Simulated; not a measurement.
Response to strain in PbF2

Base system: PbF$_{2}$ in the fluorite structure (space group Fm-3m, No. 225; a = 6.001 Å). Axes: x, y, z lie along the cube axes.

Strains are applied to the cell and any free atomic positions relax; under biaxial strain the out-of-plane vector relaxes too.

Computed with PBE (PAW; 420 eV plane waves; spin-orbit coupling left out).

Candidates:
(a) biaxial strain −0.83 %, plane normal [111], relaxed out of plane
(b) biaxial strain −2.08 %, plane normal [111], relaxed out of plane
(c) biaxial strain +1.25 %, plane normal [111], relaxed out of plane
(d) biaxial strain +0.42 %, plane normal [111], relaxed out of plane
(e) biaxial strain +2.50 %, plane normal [111], relaxed out of plane

Notes on the quantities. in-plane stress: mean in-plane stress (compression positive).

Task: Order them by in-plane stress, lowest first.

Result: (e) biaxial strain +2.50 %, plane normal [111], relaxed out of plane (-2.0 GPa), (c) biaxial strain +1.25 %, plane normal [111], relaxed out of plane (-1.0 GPa), (d) biaxial strain +0.42 %, plane normal [111], relaxed out of plane (-0.4 GPa), (a) biaxial strain −0.83 %, plane normal [111], relaxed out of plane (+0.7 GPa), (b) biaxial strain −2.08 %, plane normal [111], relaxed out of plane (+1.9 GPa)

No phonon test of stability was made.
